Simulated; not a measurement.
## Fluorine on an O site in corundum (started as O vacancy + F interstitial)

These are PBE, PAW (plane waves to 420 eV) values and carry that method's errors. A 2×2×1 supercell of 120 sites was used; the energies come from a 2×2×2 Γ-centred sampling of its zone. Sites at the start: the O site; off centre in the vacancy. In both charge states the fluorine settles within 0.15 Å of the emptied O site, so the relaxed defect is substitutional fluorine, not a separate vacancy and interstitial. Finite-size correction: monopole term and site-potential alignment. Dielectric constants: PBE linear response of the host. Host gap at this level: 5.85 eV. These values are not converged in cell size to better than tenths of an eV. PBE underestimates the host's gap, which shifts levels and can delocalise carriers. Spin–orbit coupling is left out. Each state is the lowest found from its start.

```csv
charge,moment (μB),point group,largest move off a lattice site (Å),image correction with alignment (eV)
+1,not spin-polarised,C2,0.15,0.17
0*,quenched,C2,0.15,–
```

* At this level the carrier isn't localised at the defect: at charge 0 electrons occupy the conduction band. Such a state is shallow or no state of the defect, and this cell gives it no level.

Point groups are those of the whole cell at tolerances of 0.03 and 0.1 Å ("near" where only the looser one holds); none is given for unsettled states.

Starting moments that weren't kept: charge 0 began with 1 μB and ended with 0.0.

Flagged in the runs: a host whose relaxation on this sampling wasn't shown to rest.
